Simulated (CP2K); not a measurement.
Input and output of a self-consistent single point for FeS2 (Pnnm, 6 atoms in the cell) (CP2K).

Method: PBE, GPW, DZVP-MOLOPT-SR-GTH basis, GTH-PBE potentials (GTH_POTENTIALS) (CP2K).

```xyz
6
Lattice="4.5057 0.0000 0.0000 0.0000 5.4942 0.0000 0.0000 0.0000 3.4388" Properties=species:S:1:pos:R:3 pbc="T T T"
Fe     2.2529     2.7471     1.7194
Fe     0.0000     0.0000     0.0000
S      1.3499     4.8249     1.7194
S      3.1559     0.6693     1.7194
S      3.6027     3.4164     0.0000
S      0.9030     2.0778     0.0000
```

Reference input (self-consistent single point, DFT PBE, GPW, DZVP-MOLOPT-SR-GTH basis, GTH-PBE potentials (GTH_POTENTIALS)): CUTOFF = 600 Ry; REL_CUTOFF = 60 Ry; KPOINTS/SCHEME = MONKHORST-PACK 4 3 5; GAMMA_CENTERED = T; XC_FUNCTIONAL = PBE; Fe/BASIS_SET = DZVP-MOLOPT-SR-GTH-q16; Fe/POTENTIAL = GTH-PBE-q16; S/BASIS_SET = DZVP-MOLOPT-SR-GTH-q6; S/POTENTIAL = GTH-PBE-q6; METHOD = GPW; EPS_DEFAULT = 1e-10; NGRIDS = 5. This run's input differs from it in these lines:

```diff
@@ -36,3 +36,3 @@
     &KPOINTS
-      SCHEME MONKHORST-PACK 4 3 5
+      SCHEME MONKHORST-PACK 4 4 5
       GAMMA_CENTERED T
```

Output (repeated stretches shortened):

```
 SCF WAVEFUNCTION OPTIMIZATION

  Step     Update method      Time    Convergence         Total energy    Change
     1 NoMix/Diag. 0.40E+00      -     1.74217244      -288.9321390489 -2.89E+02
     2 Broy./Diag. 0.40E+00      -     0.39672688      -281.9095686212  7.02E+00
     3 Broy./Diag. 0.40E+00      -     0.19021775      -294.1816617143 -1.23E+01
     4 Broy./Diag. 0.40E+00      -     0.04195212      -287.4817179114  6.70E+00
     5 Broy./Diag. 0.40E+00      -     0.00414589      -288.0340519470 -5.52E-01
     6 Broy./Diag. 0.40E+00      -     0.00879419      -287.9376848886  9.64E-02
   [... 11 lines left out ...]
    18 Broy./Diag. 0.40E+00      -     0.00000121      -288.0843271365 -1.75E-06
    19 Broy./Diag. 0.40E+00      -     0.00000080      -288.0843286009 -1.46E-06
    20 Broy./Diag. 0.40E+00      -     0.00000016      -288.0843297341 -1.13E-06
    21 Broy./Diag. 0.40E+00      -     0.00000005      -288.0843341863 -4.45E-06
  *** SCF run converged in    21 steps ***

  Overlap energy of the core charge distribution:               0.00000000001641
  Self energy of the core charge distribution:               -497.91969595643263
  Core Hamiltonian energy:                                    133.69424473147896
  Hartree energy:                                             111.77270562831083
  Exchange-correlation energy:                                -35.63158858969403

  Total energy:                                              -288.08433418632046

 ENERGY| Total FORCE_EVAL ( QS ) energy [hartree]           -288.084335730716361

 FORCES| Atomic forces [hartree/bohr]
 FORCES|   Atom     x               y               z               |f|
 FORCES|      1 -1.43709996E-08  8.41697533E-09 -3.47615601E-09   1.70133702E-08
   [... lines left out ...]

 STRESS| Analytical stress tensor [bar]
 STRESS|                        x                   y                   z
 STRESS|      x       -5.14395456507E+04  -4.35877425933E+01   1.61069218755E-03
 STRESS|      y       -4.35877425933E+01  -5.93555640722E+04   1.10508412606E-03
 STRESS|      z        1.61069218755E-03   1.10508412606E-03  -6.65504581281E+04
 STRESS| 1/3 Trace                                            -5.91151892836E+04
```

The run converged in 21 iterations. Against the reference run the free energy is nearly the same (within 1 meV/atom), the pressure stays at -5.91 GPa, the largest force hardly changes (0.374 to 0.376 eV/Å) and the gap on the mesh goes from 0.942 to 0.867 eV.

The starting cell comes from a database of computed structures (which also holds hypothetical and non-ambient phases and stackings), without a prior relaxation at this level. Its lattice was rescaled by a random factor within 2.5 % of one. Values carry the incompleteness of an atom-centred basis. With a pressure of about -6 GPa the cell is away from its equilibrium volume at this level.

Cost on one core of a shared machine: roughly 60 s.
